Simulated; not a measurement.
A run: NiSi with a change (Si → Bi); r2SCAN (PAW, no spin-orbit coupling).

Input:

Input:
```yaml
crystal:
  lattice:
    - [4.1150765776, 0, 0]
    - [-2.0575382888, 3.5637608547, 0]
    - [0, 0, 5.2447992836]
  atoms:
    - { symbol: Ni, position: [0, 0, 0] }
    - { symbol: Ni, position: [0, 0, 0.5] }
    - { symbol: Bi, position: [0.6666666667, 0.3333333333, 0.25] }
    - { symbol: Bi, position: [0.3333333333, 0.6666666667, 0.75] }
basis: { ecutwfc: 500, ecutrho_ratio: 4, xc_grid: 4, fft_grid_basis: typed }
kpoints: { mp_grid: { grid: [13, 13, 9] } }
hamiltonian:
  xc: r2scan
  dispersion: none
  pseudopotentials: { kind: paw }
scf: { occupations: { method: fermi_dirac, width: 0.05 }, convergence: { dr2_threshold: 0.0000000004 } }
output: { forces: true, stress: true }
checkpoint: { write: state.ck, write_every: 1000 }
```

Output (explanatory and most iteration lines left out):

```
Pseudopotential: Ni, paw, valence charge 18
Pseudopotential: Bi, paw, valence charge 15
Crystal: 4 atoms, lattice volume = 76.916 Å³
Basis set: ecut = 500 eV, 1945 PW (Γ), exchange–correlation on 128×128×160 points (64 copies of the dense FFT grid, shifted against one another)
Bands: 38, of which v1, the nominal top of the filled ones, is band 33 counted from 1 (32 counted from 0)
Symmetry: 24 space group operations
Space group: P63/mmc (ITA 194), of the structure as read, at distance tolerance 4.3e-5 Å
k-points: 105 of 1521
Functional: x = r2scan, c = r2scan; τ floored in thin density (d = 2e-4 eV/Å³)
SCF iter   1: F=—  HF=-36512.493282 eV  |F-HF|=—  |Δ(HF+E_count)|=         —  Δρ=2.87e-2  dr2=4.98e-1  dr2_τ=9.95e-2  ethr=1.77e-3  ⟨swp⟩=6.3  Hψ=15399  notcnv=0
SCF iter   2: F=—  HF=-36512.667028 eV  |F-HF|=—  |Δ(HF+E_count)|=   1.74e-1  Δρ=3.15e-2  dr2=4.75e-1  dr2_τ=3.87e-3  ethr=7.54e-4  ⟨swp⟩=3.0  Hψ=6975  notcnv=0  defer=22
SCF 1 converged in 12 iterations: F = -36512.605861 eV  dr2 = 2.61e-10
SCF converged after 12 iterations
Free energy (F): -36512.605861 eV
Internal energy: -36512.584556 eV  (E = F + TS)
E sigma→0 (E₀):  -36512.595209 eV
Entropy (-TS):   -0.021305 eV (-5.326 meV/atom)
Fermi energy:    14.740193 eV
--- Forces (eV/Å), atoms counted from 1 ---
  atom   1  Ni     0.00000000    -0.00000000    -0.00000000
  atom   2  Ni     0.00000000    -0.00000000     0.00000000
  atom   3  Bi     0.00000000     0.00000000     0.00000000
  atom   4  Bi     0.00000000    -0.00000000    -0.00000000
--- Stress (GPa, compression-positive) ---
       -0.004555       0.000000       0.000000
        0.000000      -0.004555      -0.000000
        0.000000      -0.000000       0.005911
  P = ⅓ Tr σ = -0.0011 GPa (-0.011 kbar)
```

Stability against distortions was not tested. Starting moments died away, wholly or in part, for Si → Bi; another magnetic solution may exist. The final runs are not spin-polarised. The cell was made from NiSi by this change: Si → Bi; the result is a model cell, its experimental status unchecked. NiBi (to P6_3/mmc) changed shape or symmetry markedly on relaxing and may have left the parent's structure type.
